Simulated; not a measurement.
Base system: AlAs in the zinc blende structure (space group F-43m, No. 216; a = 5.7281 Å).

(Cell as relaxed with PBE.)

Levels (PAW, earlier PAW set): PBE (420 eV, no SOC); r2SCAN (500 eV, no spin-orbit coupling).

Each level relaxes its own structure.

```json
[
 {"base": "volume per atom", "PBE": "23.49 Å³", "r2SCAN": "22.86 Å³"},
 {"base": "lattice parameter a", "PBE": "5.728 Å", "r2SCAN": "5.677 Å"},
 {"base": "band gap", "PBE": "1.50 eV", "r2SCAN": "1.81 eV"}
]
```

Modification: Ga replaces 66.7 % of the Al, ordered in a cell of 6 atoms (starting symmetry I-4m2) and fully relaxed.

```json
[
 {"quantity": "band gap", "PBE": "0.64 eV", "r2SCAN": "1.39 eV"},
 {"quantity": "shift of the gap caused by the change", "PBE": "-0.86 eV", "r2SCAN": "-0.42 eV"},
 {"quantity": "valence-band top at Γ (three highest levels, from the VBM)", "PBE": "0.00, 0.00, -0.02 eV", "r2SCAN": "0.00, 0.00, -0.02 eV"},
 {"quantity": "shortest interatomic distance", "PBE": "2.480 Å", "r2SCAN": "2.454 Å"}
]
```

PBE's band gap lies 0.75 eV below r2SCAN's; PBE's shift of the gap caused by the change lies 0.44 eV below r2SCAN's; PBE's shortest interatomic distance lies 0.026 Å above r2SCAN's (1.1 %); the two agree on the valence-band top at Γ. Neither level is exact; r2SCAN is the comparison here, not a measurement.

These are small ordered cells, not random alloys; other orderings at the same x differ. No phonon test of stability was made. A zero or small gap of GaAs can be the functional's error rather than a property of the material.
